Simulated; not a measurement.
The reference is HfO₂ in the fluorite structure (space group Fm-3m, No. 225).

```yaml
crystal:
  lattice:
    - [0.00000, 2.54906, 2.54906]
    - [2.54906, 0.00000, 2.54906]
    - [2.54906, 2.54906, 0.00000]
  atoms:
    - { symbol: Hf, position: [0.00000, 0.00000, 0.00000] }
    - { symbol: O, position: [0.25000, 0.25000, 0.25000] }
    - { symbol: O, position: [0.75000, 0.75000, 0.75000] }
```

Cartesian axes are those of the cell as printed.

Computed with PBE (PAW, without spin-orbit coupling), earlier PAW set.

One thing is altered: the cell is stretched by 4.10 % along y with no lateral relaxation; the atoms relax in the strained cell.

Question: Predict the stress tensor and what it implies for the stiffness.

Answer: Stress of the strained cell less that of the base (GPa, compression positive):
```
  -3.25    0.00    0.00
   0.00  -20.58    0.00
   0.00    0.00   -3.25
```

Then −Δσ_ii/ε with ε = 0.0410 gives secant stiffness values (nonlinear terms included at this strain): C22 ≈ 502 GPa, C12 ≈ 79 GPa and C23 ≈ 79 GPa.

As a check, the harmonic strain energy −½ V₀ Δσ:ε is 29 meV/atom; the computed energy rise is 30 meV/atom.

Stability against distortions was not tested. This is not the structure that HfO2 has at room temperature and ambient pressure.
